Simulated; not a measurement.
# BaTiO3: response to strain

Start from BaTiO3 in the cubic perovskite structure (space group Pm-3m, No. 221; a = 4.019 Å). Axes: x, y, z lie along the cube axes.

Strains are applied to the cell and any free atomic positions relax; under biaxial strain the out-of-plane vector relaxes too.

Method: PBE, PAW, 420 eV (no SOC).

Notes on the quantities. pressure: mean of the normal stresses, compression positive.

| variant | pressure | ratio −ε⊥/ε∥ |
|---|---|---|
| base | 0.00 GPa | – |
| biaxial strain +0.50 %, plane normal [111], relaxed out of plane | -1.18 GPa | – |
| biaxial strain +1.00 %, plane normal [111], relaxed out of plane | -2.33 GPa | 0.50 |
| biaxial strain +1.50 %, plane normal [111], relaxed out of plane | -3.42 GPa | 0.50 |
| biaxial strain +2.00 %, plane normal [111], relaxed out of plane | -4.48 GPa | 0.49 |
| biaxial strain +2.50 %, plane normal [111], relaxed out of plane | -5.49 GPa | 0.48 |

Whether these cells are dynamically stable was not tested. All final runs are without spin polarisation. Many cubic perovskites are stable only at high temperature; tilts and polar distortions were not tested. This is not the structure that BaTiO3 has at room temperature and ambient pressure.
